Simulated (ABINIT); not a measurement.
```
CdSe
1.0
    0.00000     2.97932     2.97932
    2.97932     0.00000     2.97932
    2.97932     2.97932     0.00000
Cd Se
1 1
Direct
  0.00475   0.00475   0.00475
  0.25000   0.25000   0.25000
```

Level of theory: LDA (PW92), PAW (JTH v2.0 LDA PAW) (plane waves; ABINIT 10.0.3).

The set-up and first iterations of an ABINIT log for CdSe (R3m, 2 atoms in the cell):

```
 Symmetries : space group R3 m (#160); Bravais hR (rhombohedral)

 -outvars: echo values of preprocessed input variables --------
            acell      1.8897261329E+00  1.8897261329E+00  1.8897261329E+00 Bohr
             ecut      2.00000000E+01 Hartree
              ixc           7
         kptrlatt        8    0    0      0    8    0      0    0    8
          kptrlen      6.36973615E+01
            natom           2
            nband          14
            ngfft          36      36      36
          ngfftdg          48      48      48
             nkpt          65
            nstep          80
             nsym           6
           ntypat           2
           occopt           3
        pawecutdg      4.00000000E+01 Hartree
         pawxcdev           0
            rprim      0.0000000000E+00  2.9793230000E+00  2.9793230000E+00
                       2.9793230000E+00 -0.0000000000E+00  2.9793230000E+00
   [... lines left out ...]
                       2.4999999891E-01  2.4999999891E-01  2.4999999891E-01
            znucl       48.00000   34.00000

== DATASET  1 ==================================================================

 Exchange-correlation functional for the present dataset will be:
  LDA: Perdew-Wang 92 LSD fit to Ceperley-Alder data - ixc=7
 Citation for XC functional:
  J.P.Perdew and Y.Wang, PRB 45, 13244 (1992)

 Real(R)+Recip(G) space primitive vectors, cartesian coordinates (Bohr,Bohr^-1):
 R(1)=  0.0000000  5.6301045  5.6301045  G(1)= -0.0888083  0.0888083  0.0888083
 R(2)=  5.6301045  0.0000000  5.6301045  G(2)=  0.0888083 -0.0888083  0.0888083
 R(3)=  5.6301045  5.6301045  0.0000000  G(3)=  0.0888083  0.0888083 -0.0888083
 Unit cell volume ucvol=  3.5692697E+02 bohr^3
 Angles (23,13,12)=  6.00000000E+01  6.00000000E+01  6.00000000E+01 degrees

 Coarse grid specifications (used for wave-functions):

 getcut: wavevector=  0.0000  0.0000  0.0000  ngfft=  36  36  36
         ecut(hartree)=     20.000   => boxcut(ratio)=   2.24590

 Fine grid specifications (used for densities):

 getcut: wavevector=  0.0000  0.0000  0.0000  ngfft=  48  48  48
         ecut(hartree)=     40.000   => boxcut(ratio)=   2.11746

   1.00008315E+03                                ecore*ucvol(ha*bohr**3)

 newkpt: prtvol=0 or 1, do not print more k-points.
_setup2: Arith. and geom. avg. npw (full set) are    1525.201    1525.185
--- !BeginCycle
solver: {iscf: 17, nstep: 80, nline: 4, wfoptalg: 10, }
tolerances: {tolvrs: 1.00E-12, }
...

     iter   Etot(hartree)      deltaE(h)  residm     nres2
 ETOT  1  -57.330016806608    -5.733E+01 1.438E-01 3.851E+00
 ETOT  2  -57.393321777205    -6.330E-02 3.143E-02 5.845E-01
 ETOT  3  -57.392937266374     3.845E-04 1.051E-02 1.937E-01
 ETOT  4  -57.393150837778    -2.136E-04 8.502E-03 3.050E-02
 ETOT  5  -57.393230609187    -7.977E-05 1.815E-02 6.660E-04
```

Question: How does the run end?

Answer: The run converged in 31 iterations. Convergence of the loop says nothing yet on basis, mesh or lower states. It ends on: free energy E − TS -1561.75 eV; top of the valence band (on the code's own zero) 1.84 eV; gap on the k-point mesh 0.43 eV; pressure 1.59 GPa; largest force (vector length) 0.312 eV/Å. The log goes on:

```
   [... 22 lines left out ...]
 ETOT 28  -57.393252283442    -6.395E-13 4.903E-05 2.060E-12
 ETOT 29  -57.393252283440     1.428E-12 4.010E-05 1.753E-12
 ETOT 30  -57.393252283440    -9.948E-14 2.977E-05 2.563E-12
 ETOT 31  -57.393252283441    -4.476E-13 2.416E-05 4.664E-13
 At SCF step   31       nres2   =  4.66E-13 < tolvrs=  1.00E-12 =>converged.

 Cartesian components of stress tensor (hartree/bohr^3)
  sigma(1 1)= -5.40975054E-05  sigma(3 2)= -2.48995888E-05
  sigma(2 2)= -5.40975054E-05  sigma(3 1)= -2.48995888E-05
  sigma(3 3)= -5.40975054E-05  sigma(2 1)= -2.48995888E-05

 ----iterations are completed or convergence reached----

 reduced coordinates (array xred) for    2 atoms
       0.004747999980      0.004747999980      0.004747999980
       0.249999998907      0.249999998907      0.249999998907
 cartesian forces (eV/Angstrom) at end:
    1     -0.18036355211485    -0.18036355211485    -0.18036355211485
    2      0.18036355211485     0.18036355211485     0.18036355211485
 frms,max,avg= 1.8036355E-01 1.8036355E-01  -3.862E-06 -3.862E-06 -3.862E-06 e/A
 length scales=  1.889726132886  1.889726132886  1.889726132886 bohr
              =  1.000000000000  1.000000000000  1.000000000000 angstroms
   [... lines left out ...]
 Fermi (or HOMO) energy (hartree) =   0.07585   Average Vxc (hartree)=  -0.34652
   [... lines left out ...]
local_psp           : -4.38744050394632E+01
internal            : -5.73932522969784E+01
'-kT*entropy'       : -4.07650032641063E-14
total_energy        : -5.73932522969785E+01
total_energy_eV     : -1.56174981922691E+03
...

-Cartesian components of stress tensor (GPa)         [Pressure=  1.5916E+00 GPa]
- sigma(1 1)= -1.59160329E+00  sigma(3 2)= -7.32571072E-01
- sigma(2 2)= -1.59160329E+00  sigma(3 1)= -7.32571072E-01
- sigma(3 3)= -1.59160329E+00  sigma(2 1)= -7.32571072E-01

 Calculation completed.
```

For comparison: a first run was changed to give this one (lattice scaled by 0.98; ngkpt: 4 4 4 → 8 8 8), and from it to this one the free energy falls by 30.3 meV/atom, the pressure goes from -1.66 to 1.59 GPa, the largest force goes from 0.254 to 0.312 eV/Å and the gap on the mesh goes from 0.287 to 0.431 eV.

The starting cell has typed, rounded lattice constants, without a prior relaxation at this level. Its lattice was rescaled by up to half a per cent. One atom was moved a little off its site on purpose. For this run, on top of that: lattice scaled by 0.98. The cell is zinc-blende CdSe, slightly distorted by the moved atom. Zinc-blende CdSe has its direct gap at Γ, which both meshes contain, so the wider gap comes mainly from the smaller lattice, not from the denser mesh.

The run was DFT, LDA (PW92), plane waves, PAW (JTH v2.0 LDA PAW). Main settings of its input:

- pseudos = [Cd.LDA_PW-JTH.xml, Se.LDA_PW-JTH.xml]
- ecut = 40 Ry
- pawecutdg = 80 Ry
- pawxcdev = 0
- ixc = 7
- occopt = 3
- tsmear = 0.00036749 Ha
- ngkpt = 8 8 8
- nshiftk = 1
- shiftk = 0 0 0
- potentials = JTH v2.0 LDA PAW
- nband = 14
